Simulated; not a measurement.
Base system: TlBr in the zinc blende structure (space group F-43m, No. 216; a = 7.504 Å; a hypothetical phase, not in the database extracts checked).

The other end (x = 1) is CoBr in the zinc blende structure (space group F-43m, No. 216; ferromagnetic; a hypothetical phase, not in the database extracts checked): 21.55 Å³/atom, gap zero; this end may not be an ambient phase.

Level of theory: PBE (PAW, scalar-relativistic without spin-orbit coupling), earlier PAW set.

Base values:

Largest site moment: 0.00 μB

Modification: a fraction x = 0.5 of the Tl sites is given to Co, ordered in a cell of 4 atoms (starting symmetry R3m) and fully relaxed.

Tabulated Pauling electronegativity and covalent radius: Tl 1.62, 1.45 Å; Co 1.88, 1.26 Å.

Starting cell:

```
TlCoBr2
1.0
   -3.33763     3.33763     0.00000
   -3.33763     0.00000    -3.33763
   -6.67525    -3.33763     3.33763
Br Co Tl
2 1 1
Direct
  0.12500   0.12500   0.62500
  0.62500   0.62500   0.12500
  0.00000   0.00000   0.00000
  0.50000   0.50000   0.50000
```

Question: How does this affect the mixing energy and largest site moment?

Answer: The mixing energy comes out as +0.04 eV/atom (to 0.01 eV only: unlike meshes or grids) (against an end that may be hypothetical); the largest site moment goes from zero to 1.98 μB.

Each cell is one ordered arrangement of few atoms, which overstates ordering effects compared with a random alloy. With Tl present, leaving out spin-orbit coupling can change the band edges. Whether these cells are dynamically stable was not tested. No Hubbard U is applied and the magnetic state is the run's own (TlCoBr2 ferromagnetic; CoBr ferromagnetic); other magnetic orders, which need larger cells, were not tried and can change the gap. Under x(Co) = 0.5, 4 atoms, R3m the cell changed shape so far that it is another structure.
